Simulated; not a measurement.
InP under load (space group Imm2), PBEsol with spin-orbit coupling, rigid bands. Condition of this run: uniaxial stress along [110] of -1 GPa (compression positive) (the target of the relaxation). Band gap 0.48 eV, N_c = 2.82e17 cm⁻³ and N_v = 1.17e19 cm⁻³ at 300 K, conductivity masses along y (a = (0.02, 2.96, 2.92) Å; b = (2.96, 0.02, 2.92) Å; c = (2.97, 2.97, 0.00) Å) of 0.0555 mₑ (electrons) and 0.532 mₑ (holes). Take k_BT = 0.02585 eV.

Q: What thermal injection velocity √(2k_BT/πm) limits a ballistic channel along the direction named?

A: 2.28e7 cm/s for electrons and 7.38e6 cm/s for holes, a ratio of √(m_h/m_e) = 3.10, for dilute carriers.

Q: Find the intrinsic carrier density and the intrinsic Fermi level.

A: n_i = √(N_c N_v) exp(−E_g/2k_BT) = 1.82e18 × exp(−9.28) = 1.7e14 cm⁻³. The level lies (k_BT/2) ln(N_v/N_c) = 48 meV from mid-gap (positive towards the conduction band). Each 0.1 eV added to the gap lowers n_i by a factor of 6.9.

Rigid bands with the computed gap; masses take one relaxation time for all states.
